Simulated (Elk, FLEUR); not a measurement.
## One structure in several programs: SmCl₂ (P4_2/mnm, 6 atoms in the cell)

Self-consistent single point.

```yaml
crystal:
  lattice:
    - [7.03619, 0.00000, 0.00000]
    - [0.00000, 7.03619, 0.00000]
    - [0.00000, 0.00000, 3.50225]
  atoms:
    - { symbol: Sm, position: [0.00000, 0.00000, 0.00000], spin: 5.0 }
    - { symbol: Sm, position: [0.50000, 0.50000, 0.50000], spin: 5.0 }
    - { symbol: Cl, position: [0.27919, 0.27919, 0.00000] }
    - { symbol: Cl, position: [0.72081, 0.72081, 0.00000] }
    - { symbol: Cl, position: [0.22081, 0.77919, 0.50000] }
    - { symbol: Cl, position: [0.77919, 0.22081, 0.50000] }
```
(The spins are starting values, not results.)

All programs got the same cell, k-point mesh and kind of occupations, and the same starting moments (in FLEUR's words: jspins = 2; fermiSmearingEnergy = 0.00499791 Htr; mesh (inpgen div1-3) = 3 3 6); potentials, basis and cutoffs are each program's usual ones.

```csv
code,model,size of the net moment (μB/atom),cutoff
FLEUR,"PBEsol, all-electron FLAPW (FLEUR), scalar-relativistic valence",2.00,Kmax 4.2 1/bohr
Elk,"PBEsol, all-electron FP-LAPW, Elk's shipped species files, default APW+lo basis",2.00,rgkmax 7
```

The spread over the programs that give each value: size of the net moment within 0.00 μB/atom.

The starting cell comes from a database of computed structures (which also holds hypothetical and non-ambient phases and stackings), without a prior relaxation at this level. On FLEUR's run: Spin-orbit coupling is off. The magnetic order is the one reached from the typed start; others were not searched systematically. With U or open f shells several self-consistent states can exist. The f electrons are in the valence without U or exact exchange, which can misplace them near the Fermi level. Spin-orbit terms, which matter for f shells, are left out. Values depend on the basis (sphere radii, cutoffs, local orbitals), which need not be converged.

Question: What does the agreement in the net moment show, and what cannot be compared?

Answer: Both programs reach a ferromagnetic state with about 12 μB per cell, or 6 μB per Sm, as six parallel 4f electrons of Sm²⁺ give. This is a spin moment without spin-orbit coupling; in a free Sm²⁺ ion that coupling gives a ground state with J = 0, so the agreement does not make it the measured moment. The zero of total energies and Fermi levels follows the potentials and each program's conventions, so they are not compared here. FLEUR and Elk treat all electrons, but the usual bases taken here (sphere radii, linearisation, local orbitals, empty states) were not tested for convergence, so agreement in the moment does not show that other properties are converged. Site moments depend on each program's spheres or projections; the total moment of the cell does not.

Left out of this page: unnamed code (with a known weakness of the program); Quantum ESPRESSO (stopped by limits of time or memory).
